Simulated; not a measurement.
The parent structure is InSb in the zinc blende structure (space group F-43m, No. 216; a = 6.557 Å).

Method: r2SCAN (PAW, no SOC), earlier PAW set.

Base values:

```
Property                Value
-------------------  --------
Gap character          absent
Band gap                 zero
Volume per atom      35.24 Å³
Smallest direct gap      zero
```

Now apply this change: full substitution In → Al; the structure is relaxed again.

Q: Estimate the effect on the gap character, band gap, hole mass, volume per atom and smallest direct gap.

A: The gap character goes from absent to indirect, Γ → Γ–X (85 % along); the band gap changes from zero to 1.51 eV; the hole mass (degenerate bands, along [100]) is 0.11, 0.35, 0.35 mₑ (at Γ); the volume per atom decreases by 5.77 Å³ to 29.47 Å³; the smallest direct gap changes from zero to 2.03 eV.

Spin-orbit coupling, missing from the scalar runs, can matter with Sb. Masses are band curvatures over ±0.01 Å⁻¹ around the edge. No phonon test of stability was made. All final runs are without spin polarisation. Gaps under 0.05 eV, about the width of the smearing, are given as zero. A zero or small gap of InSb can be the functional's error rather than a property of the material.
